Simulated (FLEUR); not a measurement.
A self-consistent single point of SnSe2 (P-3m1, 3 atoms in the cell) with FLEUR.

Computed with PBE, all-electron FLAPW (FLEUR), scalar-relativistic valence.

The change in words: lattice scaled by 0.98. Reference geometry:
```yaml
crystal:
  lattice:
    - [3.82576, 0.00000, 0.00000]
    - [-1.91288, 3.31321, 0.00000]
    - [0.00000, 0.00000, 6.45864]
  atoms:
    - { symbol: Sn, position: [0.00000, 0.00000, 0.00000] }
    - { symbol: Se, position: [0.66667, 0.33333, 0.75710] }
    - { symbol: Se, position: [0.33333, 0.66667, 0.24290] }
```

Reference input (self-consistent single point, DFT, PBE, all-electron FLAPW (FLEUR), scalar-relativistic valence): Kmax = 4.2 1/bohr; GmaxXC = 14.7 1/bohr; xcFunctional = pbe; jspins = 1; l_soc = F; mode = hist; fermiSmearingEnergy = 0.0001 Htr; mesh (inpgen div1-3) = 7 7 4; inpgen gamma flag = true; Gmax = 14.7 1/bohr; numbands = 0; maxIterBroyd = 15. This run's input differs from it in these lines:

```diff
@@ -3,5 +3,5 @@
 &input film=f /
-7.2296463816 -0.0000000474 0.0000000000
--3.6148231498 6.2610574505 0.0000000000
-0.0000000000 0.0000000000 12.2050588478
+7.0850539149 -0.0000005030 0.0000000000
+-3.5425265218 6.1358369290 0.0000000000
+0.0000000000 0.0000000000 11.9609572551
 1.0
@@ -44,5 +44,5 @@
          <bravaisMatrix>
-            <row-1>    7.2296463816000003    -0.0000000474000000     0.0000000000000000</row-1>
-            <row-2>   -3.6148231497999999     6.2610574505000001     0.0000000000000000</row-2>
-            <row-3>    0.0000000000000000     0.0000000000000000    12.2050588478000002</row-3>
+            <row-1>    7.0850539148999996    -0.0000005030000000     0.0000000000000000</row-1>
+            <row-2>   -3.5425265218000002     6.1358369289999999     0.0000000000000000</row-2>
+            <row-3>    0.0000000000000000     0.0000000000000000    11.9609572551000003</row-3>
          </bravaisMatrix>
```

Log, with long lists cut:

```
 Iteration:     1   Distance:       6.02076599 me/bohr^3
 Iteration:     2   Distance:       5.57540019 me/bohr^3
 Iteration:     3   Distance:       2.42511129 me/bohr^3
 Iteration:     4   Distance:       0.81416266 me/bohr^3
 Iteration:     5   Distance:       0.69371833 me/bohr^3
   [... 6 lines left out ...]
 Iteration:    12   Distance:       0.00024553 me/bohr^3
 Iteration:    13   Distance:       0.00011345 me/bohr^3
 Iteration:    14   Distance:       0.00003582 me/bohr^3
 Iteration:    15   Distance:       0.00000421 me/bohr^3
 Reset of history
 Run finished successfully
 Stop message:
   Structural relaxation: new displacements generated

[file out, last iteration]
             iter=     16
[...]
          total density-effective poten   -1.8025372379E+04
          total charge density-energy d   -3.4156821743E+02
 Updated energy parameters for spin:           1
[...]
 fermi energy and band-weighting factors:

[...]
FERMIE:
          first approx. to ef    (T=0)  :   0.205070 htr   (energy of the highest occ. eigenvalue)
          number of occ. states  (T=0)  :        644
          first approx. to seigv (T=0)  : -35.780254 htr
          sum of weights of occ. states :  23.000000
          sum of semicore charge        :   0.000000 e
FERHIS:  Fermi-Energy by histogram:
          bandgap                     :   0.034892 htr
   [... lines left out ...]
          charge neutrality (T=0)     :   0.000000    (zero if the highest occ. eigenvalue is "entirely" occupied)
 Direct bandgap for spin            1 :    4.9816338160562190E-002  Htr
 ---->    free energy=                    -11039.6383212569 htr
   [... lines left out ...]
      extrapolation for T->0
 ---->    total electron energy=          -11039.6383212569 htr
 ***** TOTAL FORCES ON ATOMS *****
 TOTAL FORCE FOR ATOM TYPE=  1  X=  0.000   Y=  0.000   Z=  0.000
                       FX_TOT= 0.000000 FY_TOT= 0.000000 FZ_TOT= 0.000000
 TOTAL FORCE FOR ATOM TYPE=  2  X= -3.543   Y=  2.045   Z= -2.905
                       FX_TOT= 0.000000 FY_TOT= 0.000000 FZ_TOT=-0.020902
```

The run converged in 15 iterations. FLEUR gives forces in its relaxation mode, with a further iteration, so its stop message speaks of a relaxation. Against the reference run the free energy goes up by 57.4 meV/atom, the largest force goes from 0.439 to 1.075 eV/Å and the gap on the mesh goes from 0.866 to 0.949 eV.

The starting cell comes from a database of computed structures (which also holds hypothetical and non-ambient phases and stackings), without a prior relaxation at this level. Its lattice was rescaled by a random factor within 2.5 % of one. For this run, on top of that: lattice scaled by 0.98. Values depend on the basis (sphere radii, cutoffs, local orbitals), which need not be converged. Forces in this geometry exceed 1 eV/Å.
